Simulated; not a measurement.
Starting structure for a constructed model of the (0001) surface of hcp Co, ferromagnetic, a pseudomorphic layer of Ru in the host's stacking (bottom of the slab: a bare face, its two planes held).

```xyz
7
Lattice="2.4929 0.0000 0.0000 -1.2465 2.1589 0.0000 0.0000 0.0000 29.0000" Properties=species:S:1:pos:R:3 pbc="T T T"
Co     1.2465     0.7196     8.2351
Co     0.0000     1.4393    10.2514
Co     1.2465     0.7196    12.2677
Co     0.0000     1.4393    14.2840
Co     1.2465     0.7196    16.3003
Co     0.0000     1.4393    18.3166
Ru     1.2465     0.7196    20.7649
```

Computed with PBE (plane waves to 420 eV, PAW).

Model: 7-atom slab, 12.5 Å thick at the start with caps and adatoms (thin: gaps and levels are the slab's own), 17x17x1 mesh, Fermi-Dirac 0.1 eV, dipole correction, 2 atoms held, the rest relaxed; symmetry of the start imposed; spin-polarised, no spin-orbit, no U. Held atoms (counted from 1): 1, 2.

### Question
Which atoms move most when this structure relaxes, how far, and what energy is gained?

### Answer
the energy falls by 0.25 eV. In PBE it is, or lies within 0.01 eV a 1x1 cell of, the lowest of the 2 structures of its composition computed so far; subsurface sites and larger cells were not tried. Moves over a fifth of the largest (Å, atoms counted from 1):

```json
[
 {"atom": "Ru7", "Δx": "0.00", "Δy": "0.00", "Δz": "-0.34"}
]
```

Path of the relaxation:

```json
[
 {"step": "1", "E − E_final (eV)": "0.250", "largest force component (eV/Å)": "1.091"},
 {"step": "2", "E − E_final (eV)": "0.029", "largest force component (eV/Å)": "0.515"},
 {"step": "3", "E − E_final (eV)": "0.009", "largest force component (eV/Å)": "0.399"},
 {"step": "4", "E − E_final (eV)": "0.000", "largest force component (eV/Å)": "0.026"},
 {"step": "5", "E − E_final (eV)": "0.000", "largest force component (eV/Å)": "0.026"},
 {"step": "6", "E − E_final (eV)": "0.000", "largest force component (eV/Å)": "0.001"}
]
```
